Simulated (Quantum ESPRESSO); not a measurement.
Worked example: self-consistent single point of CoH (Fm-3m, 2 atoms in the cell) in Quantum ESPRESSO

Method of the run: PBEsol, SSSP 1.1.2 efficiency (PBE) pseudopotentials (plane waves; Quantum ESPRESSO).

Input:

```fortran
&CONTROL
  calculation = 'scf'
  outdir = './tmp/'
  pseudo_dir = './'
  tprnfor = .true.
  tstress = .true.
/
&SYSTEM
  ibrav = 0
  nat = 2
  ntyp = 2
  ecutwfc = 55
  ecutrho = 440
  occupations = 'smearing'
  smearing = 'gauss'
  degauss = 0.0147
  nspin = 2
  starting_magnetization(1) = 0.176
  input_dft = 'pbesol'
/
&ELECTRONS
  conv_thr = 1.0e-11
  mixing_beta = 0.3
/
ATOMIC_SPECIES
Co    58.9332  Co_pbe_v1.2.uspp.F.UPF
H      1.0080  H.pbe-rrkjus_psl.1.0.0.UPF
ATOMIC_POSITIONS {crystal}
Co    0.0000000000    0.0000000000    0.0000000000
H     0.5000000000    0.5000000000    0.5000000000
K_POINTS {automatic}
15 15 15  0 0 0
CELL_PARAMETERS {bohr}
   0.0000000000     3.4826896586     3.4826896586
   3.4826896586     0.0000000000     3.4826896586
   3.4826896586     3.4826896586     0.0000000000
```

Log, with long lists cut:

```
     Message from routine setup:
     using ibrav=0 with symmetry is DISCOURAGED, use correct ibrav instead
     G-vector sticks info
     --------------------
     sticks:   dense  smooth     PW     G-vecs:    dense   smooth      PW
     Sum         745     367    121                13323     4645     941

     bravais-lattice index     =            0
     lattice parameter (alat)  =       4.9253  a.u.
     unit-cell volume          =      84.4840 (a.u.)^3
     number of atoms/cell      =            2
     number of atomic types    =            2
     number of electrons       =        18.00
     number of Kohn-Sham states=           13
     kinetic-energy cutoff     =      55.0000  Ry
     charge density cutoff     =     440.0000  Ry
     scf convergence threshold =      1.0E-11
     mixing beta               =       0.3000
     number of iterations used =            8  plain     mixing
     Exchange-correlation= PBESOL
                           (   1   4  10   8   0   0   0)

     crystal axes: (cart. coord. in units of alat)
               a(1) = (   0.000000   0.707107   0.707107 )
               a(2) = (   0.707107   0.000000   0.707107 )
               a(3) = (   0.707107   0.707107   0.000000 )

     reciprocal axes: (cart. coord. in units 2 pi/alat)
               b(1) = ( -0.707107  0.707107  0.707107 )
               b(2) = (  0.707107 -0.707107  0.707107 )
               b(3) = (  0.707107  0.707107 -0.707107 )

     ./Co_pbe_v1.2.uspp.F.UPF
     Pseudo is Ultrasoft + core correction, Zval = 17.0
     Using radial grid of  863 points,  6 beta functions with:
     Q(r) pseudized with  8 coefficients,  rinner =    1.200   1.200   1.200
                                                       1.200   1.200

     ./H.pbe-rrkjus_psl.1.0.0.UPF
     Pseudo is Ultrasoft, Zval =  1.0
     Using radial grid of  929 points,  2 beta functions with:
     Q(r) pseudized with 0 coefficients

     atomic species   valence    mass     pseudopotential
     Co               17.00    58.93320     Co( 1.00)
     H                 1.00     1.00800     H ( 1.00)

     Starting magnetic structure
     atomic species   magnetization
     Co              0.176
     H               0.000

     48 Sym. Ops., with inversion, found

   Cartesian axes

     site n.     atom                  positions (alat units)
         1        Co     tau(   1) = (   0.0000000   0.0000000   0.0000000  )
         2        H      tau(   2) = (   0.7071068   0.7071068   0.7071068  )

     number of k points=   120  Gaussian smearing, width (Ry)=  0.0147

     Number of k-points >= 100: set verbosity='high' to print them.

     Dense  grid:    13323 G-vectors     FFT dimensions: (  36,  36,  36)

     Smooth grid:     4645 G-vectors     FFT dimensions: (  24,  24,  24)

     Initial potential from superposition of free atoms

     starting charge      17.0000, renormalised to      18.0000

     Self-consistent Calculation

     iteration #  1     ecut=    55.00 Ry     beta= 0.30
     Davidson diagonalization with overlap
     ethr =  1.00E-02,  avg # of iterations =  2.7

     total energy              =    -297.36551228 Ry
     estimated scf accuracy    <       8.08886584 Ry

     total magnetization       =     1.63 Bohr mag/cell
     absolute magnetization    =     1.71 Bohr mag/cell

     iteration #  2     ecut=    55.00 Ry     beta= 0.30
     Davidson diagonalization with overlap
     ethr =  1.00E-02,  avg # of iterations =  2.8

     total energy              =    -299.21108748 Ry
     estimated scf accuracy    <       0.68056267 Ry

     total magnetization       =     1.38 Bohr mag/cell
     absolute magnetization    =     1.51 Bohr mag/cell

     iteration #  3     ecut=    55.00 Ry     beta= 0.30
     Davidson diagonalization with overlap
     ethr =  3.78E-03,  avg # of iterations =  1.8

     total energy              =    -299.32192377 Ry
     estimated scf accuracy    <       0.01420309 Ry

     total magnetization       =     1.55 Bohr mag/cell
     absolute magnetization    =     1.71 Bohr mag/cell

   [... 9 blocks of this kind left out ...]

     iteration # 13     ecut=    55.00 Ry     beta= 0.30
     Davidson diagonalization with overlap
     ethr =  4.72E-12,  avg # of iterations =  2.1

     total energy              =    -299.32747355 Ry
     estimated scf accuracy    <          1.3E-10 Ry

     total magnetization       =     1.24 Bohr mag/cell
     absolute magnetization    =     1.37 Bohr mag/cell

     iteration # 14     ecut=    55.00 Ry     beta= 0.30
     Davidson diagonalization with overlap
     ethr =  7.16E-13,  avg # of iterations =  1.9

     Magnetic moment per site  (integrated on atomic sphere of radius R)
     atom   1 (R=0.292)  charge= 13.9750  magn=  1.2309
     atom   2 (R=0.292)  charge=  1.1624  magn= -0.0228

     End of self-consistent calculation

     Number of k-points >= 100: set verbosity='high' to print the bands.

     the Fermi energy is    17.4961 ev

!    total energy              =    -299.32747355 Ry
     estimated scf accuracy    <          3.3E-12 Ry
     smearing contrib. (-TS)   =      -0.00180055 Ry
     internal energy E=F+TS    =    -299.32567300 Ry

     The total energy is F=E-TS. E is the sum of the following terms:
     one-electron contribution =    -161.97558148 Ry
     hartree contribution      =      91.96605983 Ry
     xc contribution           =     -33.10847085 Ry
     ewald contribution        =    -196.20768049 Ry

     total magnetization       =     1.24 Bohr mag/cell
     absolute magnetization    =     1.37 Bohr mag/cell

     convergence has been achieved in  14 iterations

     Forces acting on atoms (cartesian axes, Ry/au):

     atom    1 type  1   force =     0.00000000    0.00000000    0.00000000
     atom    2 type  2   force =     0.00000000    0.00000000    0.00000000

     Total force =     0.000000     Total SCF correction =     0.000000

          total   stress  (Ry/bohr**3)                   (kbar)     P=      -63.64
  -0.00043259  -0.00000000  -0.00000000          -63.64       -0.00       -0.00
  -0.00000000  -0.00043259  -0.00000000           -0.00      -63.64       -0.00
  -0.00000000  -0.00000000  -0.00043259           -0.00       -0.00      -63.64

   JOB DONE.
```

The run converged in 14 iterations.

The starting cell comes from a database of computed structures (which also holds hypothetical and non-ambient phases and stackings), without a prior relaxation at this level. With one magnetic atom in the cell only a parallel order is possible. With a pressure of about -6 GPa the cell is away from its equilibrium volume at this level.

Cost on one core of a shared machine: roughly 40 s.
